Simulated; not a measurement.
The reference is Mg$_{2}$Ge in the anti-fluorite structure (space group Fm-3m, No. 225; a = 6.286 Å).

Structures relaxed with LDA, PAW, 420 eV (without spin-orbit coupling).

Base:

Simulated powder pattern, Co Kα, λ = 1.79026 Å (kinematic, ideal powder, no thermal factors, no anomalous dispersion; the 8 strongest lines at most, above 2 %, up to 2θ = 90°):

| 2θ (°) | I/Imax (%) | hkl |
|---|---|---|
| 28.56 | 93 | (111) |
| 33.09 | 4.6 | (200) |
| 47.50 | 100 | (220) |
| 56.36 | 43 | (311) |
| 69.44 | 16 | (400) |
| 76.73 | 18 | (331) |
| 88.46 | 35 | (422) |

Modification: cell and atoms relaxed at a pressure of 22.5 GPa.

**Question.** How do the reflections move or split?

**Answer.** 
Simulated powder pattern, Co Kα, λ = 1.79026 Å (kinematic, ideal powder, no thermal factors, no anomalous dispersion; the 8 strongest lines at most, above 2 %, up to 2θ = 90°):

```json
[
 {"2θ (°)": "31.03", "I/Imax (%)": "97", "hkl": "(111)"},
 {"2θ (°)": "35.98", "I/Imax (%)": "4.8", "hkl": "(200)"},
 {"2θ (°)": "51.79", "I/Imax (%)": "100", "hkl": "(220)"},
 {"2θ (°)": "61.61", "I/Imax (%)": "42", "hkl": "(311)"},
 {"2θ (°)": "76.29", "I/Imax (%)": "16", "hkl": "(400)"},
 {"2θ (°)": "84.61", "I/Imax (%)": "18", "hkl": "(331)"},
 {"2θ (°)": "87.35", "I/Imax (%)": "2.0", "hkl": "(420)"}
]
```

The indices refer to the base's conventional cell; one index is shown for lines that coincide.

Load acts through the strain it causes; cell and atoms are relaxed under it. No phonon test of stability was made. No other phases were tried under pressure. All final runs are without spin polarisation.
